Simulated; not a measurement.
Consider the energy of one form of CsC20 over another. The value is E(A) − E(B), in meV per atom.

A: CsC20 (Pm-3n), 126 atoms in the cell; this is a structure built by hand that this text hasn't matched to a measured one, k-point mesh 3×3×3 on the run's own vectors.
```yaml
crystal:
  lattice:
    - [12.08418, 0.00000, 0.00000]
    - [0.00000, 12.08418, 0.00000]
    - [0.00000, 0.00000, 12.08418]
  atoms:
    - { symbol: C, position: [0.05993, 0.21518, 0.19137] }
    - { symbol: C, position: [0.09698, 0.11837, 0.25147] }
    - { symbol: C, position: [0.90302, 0.11837, 0.25147] }
    - { symbol: C, position: [0.00000, 0.05850, 0.28851] }
    - { symbol: C, position: [0.94007, 0.21518, 0.19137] }
    - { symbol: C, position: [0.11837, 0.25147, 0.09698] }
    - { symbol: C, position: [0.21518, 0.19137, 0.05993] }
    - { symbol: C, position: [0.11837, 0.25147, 0.90302] }
    - { symbol: C, position: [0.05850, 0.28851, 0.00000] }
    - { symbol: C, position: [0.21518, 0.19137, 0.94007] }
    - { symbol: C, position: [0.19137, 0.05993, 0.21518] }
    - { symbol: C, position: [0.25147, 0.09698, 0.11837] }
    - { symbol: C, position: [0.25147, 0.90302, 0.11837] }
    - { symbol: C, position: [0.19137, 0.94007, 0.21518] }
    - { symbol: C, position: [0.28851, 0.00000, 0.05850] }
    - { symbol: C, position: [0.05993, 0.21518, 0.80863] }
    - { symbol: C, position: [0.94007, 0.21518, 0.80863] }
    - { symbol: C, position: [0.09698, 0.11837, 0.74853] }
    - { symbol: C, position: [0.00000, 0.05850, 0.71149] }
    - { symbol: C, position: [0.90302, 0.11837, 0.74853] }
    - { symbol: C, position: [0.21518, 0.80863, 0.05993] }
    - { symbol: C, position: [0.11837, 0.74853, 0.09698] }
    - { symbol: C, position: [0.21518, 0.80863, 0.94007] }
    - { symbol: C, position: [0.11837, 0.74853, 0.90302] }
    - { symbol: C, position: [0.05850, 0.71149, 0.00000] }
    - { symbol: C, position: [0.80863, 0.05993, 0.21518] }
    - { symbol: C, position: [0.80863, 0.94007, 0.21518] }
    - { symbol: C, position: [0.74853, 0.09698, 0.11837] }
    - { symbol: C, position: [0.74853, 0.90302, 0.11837] }
    - { symbol: C, position: [0.71149, 0.00000, 0.05850] }
    - { symbol: C, position: [0.00000, 0.94150, 0.28851] }
    - { symbol: C, position: [0.09698, 0.88163, 0.25147] }
    - { symbol: C, position: [0.05993, 0.78482, 0.19137] }
    - { symbol: C, position: [0.90302, 0.88163, 0.25147] }
    - { symbol: C, position: [0.94007, 0.78482, 0.19137] }
    - { symbol: C, position: [0.88163, 0.25147, 0.09698] }
    - { symbol: C, position: [0.94150, 0.28851, 0.00000] }
    - { symbol: C, position: [0.88163, 0.25147, 0.90302] }
    - { symbol: C, position: [0.78482, 0.19137, 0.05993] }
    - { symbol: C, position: [0.78482, 0.19137, 0.94007] }
    - { symbol: C, position: [0.25147, 0.09698, 0.88163] }
    - { symbol: C, position: [0.28851, 0.00000, 0.94150] }
    - { symbol: C, position: [0.19137, 0.05993, 0.78482] }
    - { symbol: C, position: [0.25147, 0.90302, 0.88163] }
    - { symbol: C, position: [0.19137, 0.94007, 0.78482] }
    - { symbol: C, position: [0.00000, 0.94150, 0.71149] }
    - { symbol: C, position: [0.05993, 0.78482, 0.80863] }
    - { symbol: C, position: [0.09698, 0.88163, 0.74853] }
    - { symbol: C, position: [0.94007, 0.78482, 0.80863] }
    - { symbol: C, position: [0.90302, 0.88163, 0.74853] }
    - { symbol: C, position: [0.94150, 0.71149, 0.00000] }
    - { symbol: C, position: [0.78482, 0.80863, 0.05993] }
    - { symbol: C, position: [0.88163, 0.74853, 0.09698] }
    - { symbol: C, position: [0.88163, 0.74853, 0.90302] }
    - { symbol: C, position: [0.78482, 0.80863, 0.94007] }
    - { symbol: C, position: [0.80863, 0.05993, 0.78482] }
    - { symbol: C, position: [0.71149, 0.00000, 0.94150] }
    - { symbol: C, position: [0.74853, 0.09698, 0.88163] }
    - { symbol: C, position: [0.80863, 0.94007, 0.78482] }
    - { symbol: C, position: [0.74853, 0.90302, 0.88163] }
    - { symbol: C, position: [0.28482, 0.55993, 0.69137] }
    - { symbol: C, position: [0.38163, 0.59698, 0.75147] }
    - { symbol: C, position: [0.38163, 0.40302, 0.75147] }
    - { symbol: C, position: [0.44150, 0.50000, 0.78851] }
    - { symbol: C, position: [0.28482, 0.44007, 0.69137] }
    - { symbol: C, position: [0.24853, 0.61837, 0.59698] }
    - { symbol: C, position: [0.30863, 0.71518, 0.55993] }
    - { symbol: C, position: [0.24853, 0.61837, 0.40302] }
    - { symbol: C, position: [0.21149, 0.55850, 0.50000] }
    - { symbol: C, position: [0.30863, 0.71518, 0.44007] }
    - { symbol: C, position: [0.44007, 0.69137, 0.71518] }
    - { symbol: C, position: [0.40302, 0.75147, 0.61837] }
    - { symbol: C, position: [0.59698, 0.75147, 0.61837] }
    - { symbol: C, position: [0.55993, 0.69137, 0.71518] }
    - { symbol: C, position: [0.50000, 0.78851, 0.55850] }
    - { symbol: C, position: [0.28482, 0.55993, 0.30863] }
    - { symbol: C, position: [0.28482, 0.44007, 0.30863] }
    - { symbol: C, position: [0.38163, 0.59698, 0.24853] }
    - { symbol: C, position: [0.44150, 0.50000, 0.21149] }
    - { symbol: C, position: [0.38163, 0.40302, 0.24853] }
    - { symbol: C, position: [0.69137, 0.71518, 0.55993] }
    - { symbol: C, position: [0.75147, 0.61837, 0.59698] }
    - { symbol: C, position: [0.69137, 0.71518, 0.44007] }
    - { symbol: C, position: [0.75147, 0.61837, 0.40302] }
    - { symbol: C, position: [0.78851, 0.55850, 0.50000] }
    - { symbol: C, position: [0.44007, 0.30863, 0.71518] }
    - { symbol: C, position: [0.55993, 0.30863, 0.71518] }
    - { symbol: C, position: [0.40302, 0.24853, 0.61837] }
    - { symbol: C, position: [0.59698, 0.24853, 0.61837] }
    - { symbol: C, position: [0.50000, 0.21149, 0.55850] }
    - { symbol: C, position: [0.55850, 0.50000, 0.78851] }
    - { symbol: C, position: [0.61837, 0.59698, 0.75147] }
    - { symbol: C, position: [0.71518, 0.55993, 0.69137] }
    - { symbol: C, position: [0.61837, 0.40302, 0.75147] }
    - { symbol: C, position: [0.71518, 0.44007, 0.69137] }
    - { symbol: C, position: [0.24853, 0.38163, 0.59698] }
    - { symbol: C, position: [0.21149, 0.44150, 0.50000] }
    - { symbol: C, position: [0.24853, 0.38163, 0.40302] }
    - { symbol: C, position: [0.30863, 0.28482, 0.55993] }
    - { symbol: C, position: [0.30863, 0.28482, 0.44007] }
    - { symbol: C, position: [0.40302, 0.75147, 0.38163] }
    - { symbol: C, position: [0.50000, 0.78851, 0.44150] }
    - { symbol: C, position: [0.44007, 0.69137, 0.28482] }
    - { symbol: C, position: [0.59698, 0.75147, 0.38163] }
    - { symbol: C, position: [0.55993, 0.69137, 0.28482] }
    - { symbol: C, position: [0.55850, 0.50000, 0.21149] }
    - { symbol: C, position: [0.71518, 0.55993, 0.30863] }
    - { symbol: C, position: [0.61837, 0.59698, 0.24853] }
    - { symbol: C, position: [0.71518, 0.44007, 0.30863] }
    - { symbol: C, position: [0.61837, 0.40302, 0.24853] }
    - { symbol: C, position: [0.78851, 0.44150, 0.50000] }
    - { symbol: C, position: [0.69137, 0.28482, 0.55993] }
    - { symbol: C, position: [0.75147, 0.38163, 0.59698] }
    - { symbol: C, position: [0.75147, 0.38163, 0.40302] }
    - { symbol: C, position: [0.69137, 0.28482, 0.44007] }
    - { symbol: C, position: [0.44007, 0.30863, 0.28482] }
    - { symbol: C, position: [0.50000, 0.21149, 0.44150] }
    - { symbol: C, position: [0.40302, 0.24853, 0.38163] }
    - { symbol: C, position: [0.55993, 0.30863, 0.28482] }
    - { symbol: C, position: [0.59698, 0.24853, 0.38163] }
    - { symbol: Cs, position: [0.25000, 0.00000, 0.50000] }
    - { symbol: Cs, position: [0.75000, 0.00000, 0.50000] }
    - { symbol: Cs, position: [0.50000, 0.25000, 0.00000] }
    - { symbol: Cs, position: [0.50000, 0.75000, 0.00000] }
    - { symbol: Cs, position: [0.00000, 0.50000, 0.25000] }
    - { symbol: Cs, position: [0.00000, 0.50000, 0.75000] }
```

B: CsC20 (Fm-3), 63 atoms in the cell; this is a structure built by hand that this text hasn't matched to a measured one, k-point mesh 4×4×4 on the run's own vectors.
```
CELL_PARAMETERS angstrom
     10.71118     0.00000     0.00000
      5.35559     9.27615     0.00000
      5.35559     3.09205     8.74564
ATOMIC_POSITIONS crystal
  C  0.27643 0.02881 0.06666
  C  0.21756 0.18356 0.97103
  C  0.37215 0.02897 0.81644
  C  0.27737 0.18405 0.81595
  C  0.37190 0.93334 0.97119
  C  0.18356 0.97103 0.21756
  C  0.02881 0.06666 0.27643
  C  0.02897 0.81644 0.37215
  C  0.18405 0.81595 0.27737
  C  0.93334 0.97119 0.37190
  C  0.06666 0.27643 0.02881
  C  0.97103 0.21756 0.18356
  C  0.81644 0.37215 0.02897
  C  0.97119 0.37190 0.93334
  C  0.81595 0.27737 0.18405
  C  0.97119 0.72357 0.37190
  C  0.06666 0.62810 0.27643
  C  0.81644 0.78244 0.37215
  C  0.81595 0.72263 0.27737
  C  0.97103 0.62785 0.21756
  C  0.72357 0.37190 0.97119
  C  0.78244 0.37215 0.81644
  C  0.62810 0.27643 0.06666
  C  0.62785 0.21756 0.97103
  C  0.72263 0.27737 0.81595
  C  0.37190 0.97119 0.72357
  C  0.27643 0.06666 0.62810
  C  0.37215 0.81644 0.78244
  C  0.21756 0.97103 0.62785
  C  0.27737 0.81595 0.72263
  C  0.18405 0.27737 0.72263
  C  0.02897 0.37215 0.78244
  C  0.93334 0.37190 0.72357
  C  0.18356 0.21756 0.62785
  C  0.02881 0.27643 0.62810
  C  0.37215 0.78244 0.02897
  C  0.27737 0.72263 0.18405
  C  0.21756 0.62785 0.18356
  C  0.37190 0.72357 0.93334
  C  0.27643 0.62810 0.02881
  C  0.78244 0.02897 0.37215
  C  0.72263 0.18405 0.27737
  C  0.72357 0.93334 0.37190
  C  0.62785 0.18356 0.21756
  C  0.62810 0.02881 0.27643
  C  0.72263 0.81595 0.18405
  C  0.62810 0.06666 0.02881
  C  0.62785 0.97103 0.18356
  C  0.72357 0.97119 0.93334
  C  0.78244 0.81644 0.02897
  C  0.81595 0.18405 0.72263
  C  0.06666 0.02881 0.62810
  C  0.97103 0.18356 0.62785
  C  0.81644 0.02897 0.78244
  C  0.97119 0.93334 0.72357
  C  0.02881 0.62810 0.06666
  C  0.18405 0.72263 0.81595
  C  0.18356 0.62785 0.97103
  C  0.93334 0.72357 0.97119
  C  0.02897 0.78244 0.81644
  Cs 0.50000 0.50000 0.50000
  Cs 0.25000 0.25000 0.25000
  Cs 0.75000 0.75000 0.75000
```

Plane-wave PAW calculations with the program, its default PAW set, cutoff 420 eV, 500 eV for r2SCAN. The structures are at rest with PBE; other levels are single points on them. Neutral cells; Fermi-Dirac smearing of at most 0.05 eV in the solids, energies taken to zero width. The lattices are those relaxed with PBE, so at other levels the solids can be strained, which adds to the spread. Larger cells are relaxed from a start prepared with the learned potential CHGNet, on a coarser mesh till forces fall under 0.03 eV/Å, which some starts already meet. A dispersion term (D3(BJ), or D4 for r2SCAN) was computed beside these levels and is taken off wherever the name lacks it. The PAW files were made for PBE and serve at the other functionals too. Space groups of crystals are read within 0.01 Å. Nuclei at rest; no vibrational terms. Cells are local rest points, mostly with their start's symmetry. The runs are scalar-relativistic, without spin-orbit coupling. Both cells are packings of the fulleride Cs3C60, run without spin polarisation, and both come out metallic. Real Cs3C60 at ambient pressure is an antiferromagnetic Mott insulator; no magnetic state was tried, so the values compare the non-magnetic metals.

Task: Predict the value from r2SCAN.

Result: -1 meV/atom for A less B, too close to call.

Task: How does the value move with the functional?

Result: 
```
Functional  value (meV/atom)  less r2SCAN
----------  ----------------  -----------
PBE                       -1            0
```

The levels shown span only 0 meV/atom, too little to tell them apart.
